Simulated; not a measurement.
Structures of equal composition on the (000-1) surface of wurtzite AlN (N plane on top): 2x2 Al adatom at H3; 2x2 Al adatom at T1. The slabs share one bottom face, and each structure is named by its start. These are constructed structures in small cells; real faces may alloy, dewet or reconstruct in larger ones, and not all known structures of the face are among them. Slabs of about 13 Å, Fermi-Dirac smearing of 0.025 eV. Bottom of the slabs: H caps. Relaxed from the named starts with such symmetry as they have, on meshes of like density; energies extrapolated to zero smearing; spin only where a row says so; no spin-orbit coupling, no U. Brackets mark spin-polarised runs, whose order is one that fits the cell. Where a second, spin-polarised start was run, the lower counts.

Calculation: PBE (plane waves to 420 eV, PAW).

### Question
Put the candidates in order of energy per 1x1 cell, lowest first, for PBE.

### Answer
2x2 Al adatom at H3 (0.000 eV, gap 0.31 eV on the mesh), 2x2 Al adatom at T1 (0.778 eV [spin, 2.0 μB a cell], no gap on the mesh)
